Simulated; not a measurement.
The starting structures come from a database of crystals and need not be the phases stable at ambient conditions.

Crystal: Ge (P4_32_12, not sure to be the ambient phase, 12 atoms a cell, 20.8 Å³ an atom); planes in its conventional cell.

Computed with r2SCAN (plane waves, PAW).

No gap correction and no spin-orbit coupling; mid-gap values are interpolated between computed energies. κ is the slowest decay found on a coarse mesh of wavevectors in the plane (6×6 for (001), 6×4 for (100), 4×4 for (110)); a finer mesh could find slower decay, so small differences between planes are not certain.

```
plane  area of the cell (Å²)  mid-gap κ (1/Å)  largest κ in the gap (1/Å)
-----  ---------------------  ---------------  --------------------------
(001)                   35.3             0.10                        0.12
(100)                   42.0       (withheld)                  (withheld)
(110)                   59.5       (withheld)                  (withheld)
```

**Question.** The slowest decay depends on the direction. Supply the withheld values.

**Answer.** 
- (100), mid-gap κ (1/Å): 0.07
- (100), largest κ in the gap (1/Å): 0.07
- (110), mid-gap κ (1/Å): 0.06
- (110), largest κ in the gap (1/Å): 0.06
